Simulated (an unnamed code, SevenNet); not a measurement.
# 1T (CdI2-type) CaI2: properties by level of theory

```
level (code)              lattice parameter a (Å)  c axis length (Å)
------------------------  -----------------------  -----------------
SevenNet-l3i5 (SevenNet)                    4.556                  ?
LDA (unnamed code)                                4.350                  ?
r²SCAN+rVV10 (unnamed code)                       4.467              6.974
```

Some entries are withheld; supply them.


- SevenNet-l3i5 (SevenNet), c axis length (Å): 7.431
- LDA (unnamed code), c axis length (Å): 6.762

Caveats: the cell comes from a level without a dispersion term, which matters for the spacing of layers, chains or molecules (LDA, and SevenNet-l3i5, which learnt from PBE and PBE+U data). The unnamed code's density-functional and Hartree–Fock values are scalar-relativistic unless marked +SOC, with PAW data made under PBE.

Computed values are for the static lattice.
